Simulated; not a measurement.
Given:

```yaml
crystal:
  lattice:
    - [3.92352, 0.00000, 0.00000]
    - [0.00000, 3.92352, 0.00000]
    - [0.00000, 0.00000, 3.92352]
  atoms:
    - { symbol: Pb, position: [0.00000, 0.00000, 0.00000] }
    - { symbol: Ti, position: [0.50000, 0.50000, 0.50000] }
    - { symbol: O, position: [0.00000, 0.50000, 0.50000] }
    - { symbol: O, position: [0.50000, 0.50000, 0.00000] }
    - { symbol: O, position: [0.50000, 0.00000, 0.50000] }
```

No spin polarisation.

Computed with r2SCAN, without spin-orbit coupling, earlier PAW set. Settings: 8×8×8 k-points, 0.05 eV Fermi–Dirac smearing.

**Question.** Predict the width of the top valence band and band gap.

**Answer.** 
- Width of the top valence band: 1.34 eV
- Band gap: 1.92 eV

Spin-orbit coupling, missing from the scalar runs, can matter with Pb. Load acts through the strain it causes; cell and atoms are relaxed under it. Whether these cells are dynamically stable was not tested. All final runs are without spin polarisation. The cell was made from PbTiO$_{3}$ in the cubic perovskite structure (space group Pm-3m, No. 221) by this change: pressure 1.8 GPa. Many cubic perovskites are stable only at high temperature; tilts and polar distortions were not tested. This is not the structure that PbTiO3 has at room temperature and ambient pressure.
